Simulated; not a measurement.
Cubic perovskite CsPbF3, treated with LDA (PAW).

Numerical settings: plane-wave cutoff 520 eV, 8×8×8 k mesh, Fermi–Dirac smearing 0.01 eV, scalar-relativistic PAW data made under PBE.

Response to compression and expansion:

| V (Å³/atom) | P (GPa) | direct gap at Γ (eV) | smallest gap on the k mesh (eV) |
|---|---|---|---|
| 19.877 | 3.82 | 8.264 | 2.005 |
| 20.300 | 2.39 | 8.235 | 2.121 |
| 20.723 | 1.13 | 8.201 | 2.229 |
| 21.146 | 0.00 | 8.079 | 2.330 |
| 21.569 | -1.00 | 7.961 | 2.426 |
| 21.992 | -1.89 | 7.848 | 2.515 |
| 22.415 | -2.68 | 7.738 | 2.598 |

The fundamental gap (2.33 eV at the equilibrium volume, with added k points) lies elsewhere than Γ–Γ.

Note: the relaxation could not lower the start's symmetry, so the cell can be a saddle point above a distorted one.

Spin–orbit coupling is not included; with these elements it can move the gap by several tenths of an eV or more.

The program is a quantum-chemistry and plane-wave code.
